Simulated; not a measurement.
Where the default PAW files enter, the runs use the earlier of the program's two default sets.

Crystal: HgF₂ (Fm-3m, fluorite, not sure to be the ambient phase, 3 atoms a cell, 14.7 Å³ an atom, -3 GPa at this level); both levels run on this one cell.

Complex bands along the normal of (111) by the program (plane waves, PAW, no spin-orbit coupling). r2SCAN gives a gap of 1.49 eV and a slowest mid-gap decay of 0.227 1/Å.

Question: What does PBE give on the same cell, and what does that do to the current through 2 nm?

Answer: Gap 0.93 eV, κ = 0.173 1/Å. The mid-gap transmission through 2 nm changes by exp(2 × 20 × (0.227 − 0.173)) = a factor of 8.7 against r2SCAN.

The program is a code for electronic structure.
